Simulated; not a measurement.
Input and output of a relaxation of the atoms for rock-salt LiH (2 atoms in the cell; one starts off its site, which lowers the symmetry from Fm-3m to I4mm).

Level of theory: PBE (plane waves, PAW).

The change in words: one atom moved by 0.15 angstrom; relax: default → atoms; relax.f_tol: default → 0.001 eV/Å. Reference geometry:
```xyz
2
Lattice="0.0000 2.0502 2.0502 2.0502 0.0000 2.0502 2.0502 2.0502 0.0000" Properties=species:S:1:pos:R:3 pbc="T T T"
Li     0.0000     0.0000     0.0000
H      2.0502     2.0502     2.0502
```

Reference input (self-consistent single point, DFT, PBE, plane waves, default PAW files): basis.ecutwfc = 420 eV; kpoints.mp_grid.grid = 10 10 10; hamiltonian.xc = pbe; hamiltonian.pseudopotentials = {kind: paw} (the program's default PAW files); scf.occupations.method = fermi_dirac; scf.occupations.width = 0.05 eV. This run's input differs from it in these lines:

```diff
@@ -7,3 +7,3 @@
   atoms:
-    - { symbol: Li, position: [0.000000, 0.000000, 0.000000] }
+    - { symbol: Li, position: [0.036582, 0.036582, -0.036582] }
     - { symbol: H, position: [0.500000, 0.500000, 0.500000] }
@@ -18,2 +18,4 @@
   occupations: { method: fermi_dirac, width: 0.05 }
+relax:
+  f_tol: 0.001
 output:
```

Log, with long lists cut:

```
   [... SCF lines of the steps left out ...]
relax step   1: F+E_penalty+E_count = -221.37273193 eV  Δ(F+E_penalty+E_count) = +0.000e0 eV  max|allowed force component| = 1.531e-1 eV/Å  Δτ_max = 0.0000 Å  (6 SCF iters, dr2 threshold 1.00e-7 eV, accepted)
relax step   2: F+E_penalty+E_count = -221.38069328 eV  Δ(F+E_penalty+E_count) = -7.961e-3 eV  max|allowed force component| = 6.945e-2 eV/Å  Δτ_max = 0.0365 Å  (4 SCF iters, dr2 threshold 1.47e-6 eV, accepted)
relax step   3: F+E_penalty+E_count = -221.38329787 eV  Δ(F+E_penalty+E_count) = -2.605e-3 eV  max|allowed force component| = 3.787e-3 eV/Å  Δτ_max = 0.0363 Å  (5 SCF iters, dr2 threshold 3.01e-7 eV, accepted)
relax step   4: F+E_penalty+E_count = -221.38330619 eV  Δ(F+E_penalty+E_count) = -8.320e-6 eV  max|allowed force component| = 2.131e-4 eV/Å  Δτ_max = 0.0021 Å  (4 SCF iters, accepted)
the relaxation is at rest under the 8 symmetry operations that the run kept from its start: a minimum is not shown …
Stability not checked: this state was not tested for a lower state beside it, because too few of the mixer's solves of this state at the end of the SCF gave a …
Free energy (F): -221.383306 eV
Internal energy: -221.383306 eV  (E = F + TS)
E sigma→0 (E₀):  -221.383306 eV
Fermi energy:    1.920689 eV
--- Forces (eV/Å), atoms counted from 1 ---
  atom   1  Li     0.00000000     0.00000000    -0.00021364
  atom   2  H     -0.00000000     0.00000000     0.00021266
   [... lines left out ...]
--- Relaxed structure (4 steps of the walk, 4 accepted, 0 SCFs on fresh bases) ---
  F+E_penalty+E_count = -221.38330619 eV   max|allowed force component| = 2.131e-4 eV/Å
  atoms:
    - { symbol: Li, position: [0.0183214665248739, 0.0183214665248739, -0.0183214665248739] }
    - { symbol: H, position: [0.518260533475126, 0.518260533475126, 0.481739466524874] }
```

The run converged. 

Summary of the result:
Free energy E − TS (on the zero of these files): -221.3833 eV
Top of the valence band (on the code's own zero): 0.39 eV
Gap on the k-point mesh: 3.03 eV
Pressure: -2.24 GPa
Relaxation steps: 4

The starting cell has typed, rounded lattice constants, without a prior relaxation at this level. Its lattice was rescaled by up to half a per cent. For this run, on top of that: one atom moved by 0.15 angstrom. The relaxation keeps the symmetry of its start, so its end need not be a minimum. The program's pressure includes its estimate of the finite-basis (Pulay) stress.

Keys are those of the program.
